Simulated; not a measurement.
**metastable TaN (P-6m2): the defect N vacancy (V_N)**

Computed with PBE, PAW (plane waves to 420 eV). Cell and caveats: 96-site cell; 4×4×3 shifted k-points; start: the N site; no spin–orbit coupling; not converged in cell size; the relaxation kept the symmetry of the starting site; flagged in the runs: a host that isn't quite at rest in this cell.

Neighbours after relaxation, in Å: of the emptied site: Ta 2.25, Ta 2.25, Ta 2.25, Ta 2.25, Ta 2.25, Ta 2.25.

Formation energies E_f are those of the neutral cell. Chemical conditions: N-rich (Δμ(N) = -0.76 eV, bounded by Ta3N5 (Cmcm); only phases computed here count, gases as isolated molecules at 0 K); Ta-rich (Δμ(N) = -1.79 eV, bounded by Ta2N (P-31m); only phases computed here count, gases as isolated molecules at 0 K). Reference phases: N: N2 molecule in a box.

```
charge         moment (μB)  largest move off a lattice site (Å)  E_f, N-rich (eV)  E_f, Ta-rich (eV)
------  ------------------  -----------------------------------  ----------------  -----------------
0       not spin-polarised                                 0.01              3.85               2.81
```

Flagged in the runs: a host that isn't quite at rest in this cell.

All states together cost around 80 core-minutes (rough).
